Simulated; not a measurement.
Starting geometry of a relaxation of a model of partly ordered Al32O48 on bcc W (110), as a machine-learned potential (CHGNet) left it. It is a model cell: composition and starting density were chosen by hand.

```xyz
128
Lattice="9.5529 0.0000 0.0000 0.0000 9.0065 0.0000 0.0000 0.0000 19.7246" Properties=species:S:1:pos:R:3 pbc="T T T"
W      1.5760     0.0970     0.4380
W      0.0084     2.3024     0.4728
W      1.5955     4.5274     0.4801
W      0.0056     6.8494     0.4654
W      4.8092     0.0615     0.4559
W      3.2086     2.3087     0.3633
W      4.7951     4.5460     0.4399
W      3.1820     6.8320     0.3573
W      7.9727     0.0565     0.4448
W      6.3964     2.2855     0.3573
W      7.9605     4.5897     0.2077
W      6.3870     6.8241     0.4651
W      0.0131     0.0491     2.5917
W      1.6258     2.3068     2.5766
W      9.5293     4.5613     2.5434
W      1.6052     6.8078     2.5794
W      3.1856     0.0468     2.5513
W      4.7969     2.3060     2.5272
W      3.2030     4.5627     2.5633
W      4.7727     6.8026     2.5697
W      6.3881     0.0520     2.5868
W      7.9493     2.3144     2.5497
W      6.4048     4.5537     2.5225
W      7.9824     6.8006     2.5954
W      1.6228     0.0488     4.8170
W      0.0116     2.3027     4.8100
W      1.6053     4.5527     4.8033
W      0.0425     6.7996     4.8931
W      4.7783     0.0461     4.8012
W      3.2102     2.2982     4.8213
W      4.8021     4.5467     4.7952
W      3.1735     6.8002     4.8576
W      7.9675     0.0389     4.8359
W      6.3776     2.2946     4.8157
W      7.9556     4.5424     4.8088
W      6.3828     6.7942     4.8331
W      0.0349     0.0706     6.9293
W      1.6099     2.3135     7.0051
W      0.0078     4.5135     6.9014
W      1.6513     6.8316     7.1494
W      3.2172     0.0537     6.9722
W      4.8031     2.2897     6.9797
W      3.2146     4.5435     6.9305
W      4.7869     6.7905     6.9693
W      6.3390     0.0497     6.9494
W      7.9534     2.2742     7.0124
W      6.3490     4.5126     6.9608
W      7.9589     6.7406     7.0432
Al     4.8433     6.8375    11.9895
Al     2.2573     5.5296    13.0060
Al     1.6090     2.3160    17.0096
Al     8.1096     8.6013     9.1650
Al     0.3036     8.2284    16.4901
Al     9.5056     2.6395    14.5694
Al     4.7637     8.4695     9.5261
Al     6.3028     1.0092    11.4457
Al     7.9477     7.4362    12.4613
Al     1.6842     0.9271     9.2925
Al     6.9173     2.7941     9.4541
Al     1.2815     7.5046    10.9761
Al     9.4307     4.6218    16.9380
Al     3.2363     5.0007    17.5775
Al     2.8392     8.2702    17.1301
Al     1.4976     4.9281     9.1827
Al     4.6931     1.6374    16.8252
Al     9.4152     0.9819    11.6361
Al     9.4140     3.5046    11.4297
Al     6.1978     2.2702    14.4164
Al     7.8748     8.9762    14.7941
Al     3.1080     2.6922    14.1771
Al     2.6283     3.1896    11.1978
Al     4.6633     8.4247    14.7040
Al     8.0044     5.6408    10.5333
Al     7.9146     1.6325    16.9854
Al     1.5792     8.2418    14.0708
Al     3.2328     0.3481    12.1136
Al     4.7713     5.1677    14.8027
Al     6.3495     4.1373    12.4721
Al     4.8221     4.9849    10.0045
Al     9.1727     6.0626    14.7583
O      3.1952     0.0557    13.9259
O      6.2838     2.0508    17.3360
O      9.3893     2.5999    17.0296
O      6.6523     6.5675    11.7266
O      4.8069     4.8550    11.8345
O      1.6352     4.2939    17.1686
O      1.4366     0.4191    17.4023
O      6.1520     4.2088    14.2604
O      7.8862     0.1839    12.3347
O      1.6653     2.3539    15.1330
O      4.9506     8.7541    11.9830
O      2.8780     6.8696    12.0105
O      0.0062     2.3311    12.8370
O      3.2564     2.1559    12.4678
O      5.4799     2.1383    10.2316
O      7.8829     1.9547    15.0525
O      4.3556     8.8909    16.4668
O      3.2225     4.5007    14.0895
O      3.2932     2.3382    17.5851
O      4.6640     6.7657    10.0608
O      9.2063     4.3411    15.0694
O      4.5409     5.0101    16.4782
O      1.5121     4.3269    11.9934
O      9.3495     6.4612    16.4646
O      6.2279     2.3399    12.6575
O      8.2364     2.1423    10.6099
O      1.9753     7.6742    15.7512
O      7.9199     7.1892    14.2087
O      6.5739     4.5737     9.7772
O      8.1540     8.9147    16.6618
O      3.0629     6.7493    17.9628
O      3.0553     0.1146    10.2655
O      6.1480     0.3383    14.5747
O      0.1346     0.0487    14.7462
O      1.2716     2.1995    10.5824
O      1.0198     6.4929    13.7911
O      0.1817     8.9370    10.1074
O      1.3297     8.8980    12.2863
O      8.0208     4.4859    12.0199
O      3.1685     4.2413     9.8745
O      9.2491     6.7823    11.4813
O      4.8129     6.7854    14.0028
O      4.5406     2.2853    15.1357
O      8.0007     6.8076     9.1496
O      6.5237     8.8903     9.9508
O      9.4400     4.5583     9.9309
O      1.6306     6.7037     9.4154
O      8.0090     4.6588    17.9632
```

Computed with PBE, scalar-relativistic without spin-orbit coupling (plane waves to 420 eV, PAW). Sampling: a 2×2×1 Γ-centred mesh; Fermi-Dirac width 0.1 eV; no spin polarisation. The cell may change along c alone.

Bonds are counted up to W-W 3.04 Å, W-Al 2.85 Å, W-O 2.51 Å, Al-Al 2.66 Å, Al-O 2.30 Å, O-O 1.58 Å. Two cations that share two anions don't count as bonded, nor two that share one unless they lie closer than W-W 2.95 Å, W-Al 2.77 Å, Al-Al 2.59 Å.

What does the relaxation do?

The energy falls by 32 meV/atom in 14 steps, and the largest force component goes from 2.99 to 0.018 eV/Å. The run converged. The volume changes by -0.8 %, to 1683.7 Å³ (the energy change holds a step of up to some meV/atom where a fresh plane-wave basis is taken at the new cell). Stress components of up to 4.2 GPa stay. Mean coordination at one set of cut-offs (metal atoms count anions alone where O, N, F or Cl are present; crystal and film together): W 0.10 to 0.21, Al 4.34 to 4.41, O 3.00 to 3.15.

How do the atoms move (Å, apart from the cell's own change and a common shift)?


```tsv
atom	dx	dy	dz
O83	0.04	-0.03	0.53
O86	0.04	-0.01	0.40
O125	-0.02	0.12	-0.34
O109	-0.01	0.03	-0.35
O91	-0.02	0.01	-0.33
O87	0.05	-0.04	0.32
O82	-0.02	0.06	0.32
Al74	0.01	0.01	0.31
Al79	-0.04	0.01	-0.28
O107	0.08	0.21	0.13
O96	0.01	0.04	0.26
W2	-0.08	0.00	-0.25
Al63	0.15	0.02	0.21
O100	0.00	0.02	-0.24
Al61	0.06	0.09	0.22
Al51	0.02	0.01	0.24
Al69	0.02	-0.06	0.23
Al62	0.16	-0.07	0.16
O101	0.10	0.00	0.21
W1	-0.04	-0.02	-0.23
O119	-0.10	-0.07	-0.20
O110	0.05	0.00	0.22
O126	-0.05	-0.03	-0.21
O85	0.03	-0.02	-0.22
O104	0.13	0.04	0.17
O90	-0.01	0.01	0.20
W10	-0.07	-0.03	-0.18
Al53	0.08	0.05	0.17
O120	-0.07	-0.03	-0.17
W3	-0.04	0.00	-0.18
O99	0.04	-0.03	0.17
Al55	-0.10	0.12	0.07
Al49	0.01	-0.05	-0.16
O116	0.10	0.03	0.13
W47	0.05	0.02	0.15
Al80	0.09	0.00	0.13
O97	0.11	0.01	0.11
Al78	-0.07	-0.11	-0.09
O112	-0.14	0.03	-0.04
W11	-0.07	0.00	-0.13
Al56	0.09	0.03	-0.11
O106	-0.12	-0.07	-0.06
Al58	-0.14	0.03	-0.01
O103	-0.03	0.07	-0.12
Al67	-0.04	-0.03	-0.13
W6	0.04	-0.01	-0.13
Al59	-0.05	-0.04	-0.12
O89	-0.01	-0.07	-0.12
O114	0.00	0.02	0.13
O128	-0.12	0.00	-0.03
W8	0.01	-0.01	-0.13
Al75	0.04	0.06	0.10
W45	0.02	0.01	0.11
W44	-0.04	0.00	0.11
W28	-0.02	-0.01	-0.11
W9	-0.04	-0.03	-0.10
Al65	0.04	0.02	0.10
O95	-0.08	0.07	-0.03
W39	-0.04	-0.01	0.10
W43	-0.01	-0.03	0.10
W14	-0.03	-0.01	-0.10
W46	0.07	-0.02	-0.08
O108	0.06	-0.04	0.08
W26	0.00	0.01	-0.10
O84	0.02	0.05	-0.09
Al52	0.09	0.05	0.00
O123	0.05	-0.01	0.09
O111	-0.05	-0.09	0.00
W13	-0.03	0.01	-0.09
O81	0.09	-0.03	-0.02
Al73	-0.03	0.03	-0.09
W4	-0.04	-0.04	-0.08
O93	-0.07	0.05	0.04
O105	0.01	-0.09	0.01
Al70	0.01	-0.02	0.09
Al72	0.05	-0.02	0.07
W25	-0.01	-0.02	-0.08
W12	-0.05	-0.02	-0.07
W5	-0.03	-0.04	-0.07
O127	-0.02	0.03	-0.07
W38	-0.02	-0.02	-0.08
O92	0.02	-0.01	-0.08
O113	0.07	-0.03	0.03
O124	0.02	0.05	-0.05
W33	-0.01	-0.03	-0.07
W24	-0.03	-0.04	-0.06
O88	0.00	-0.03	-0.07
W48	0.03	0.04	0.05
W22	0.00	0.01	-0.07
W16	-0.02	0.00	-0.07
Al54	-0.01	0.01	0.07
Al66	0.00	-0.02	0.07
Al64	0.00	0.05	0.05
O121	0.03	-0.06	0.01
O118	-0.02	0.00	0.06
O102	0.01	-0.07	0.01
W23	-0.04	-0.03	0.05
O98	0.02	-0.03	-0.06
W30	-0.02	0.01	-0.06
Al57	0.02	-0.05	0.04
W19	-0.04	-0.01	-0.05
O115	-0.04	0.04	-0.01
Al68	0.05	-0.01	0.02
O94	-0.04	0.01	0.03
W37	0.03	-0.01	-0.05
W40	-0.04	0.03	0.02
W17	-0.01	-0.01	-0.05
W15	0.02	-0.03	-0.03
W21	-0.02	0.00	-0.04
W42	-0.01	0.01	0.04
Al71	0.03	0.03	-0.02
Al60	0.00	0.03	-0.03
W31	-0.03	0.00	0.03
Al76	-0.02	0.01	-0.02
Al50	-0.01	0.01	-0.03
O122	0.03	0.00	0.00
W41	-0.02	0.01	0.02
W36	-0.03	0.00	0.01
W18	-0.01	-0.02	0.01
W32	0.01	-0.01	-0.02
W20	0.01	0.00	0.02
Al77	0.02	-0.01	-0.01
W27	-0.02	0.01	-0.01
W34	-0.01	0.00	-0.01
W29	0.00	-0.01	0.01
O117	0.01	0.01	0.00
W35	0.00	0.01	0.00
W7	0.00	0.00	0.00
```
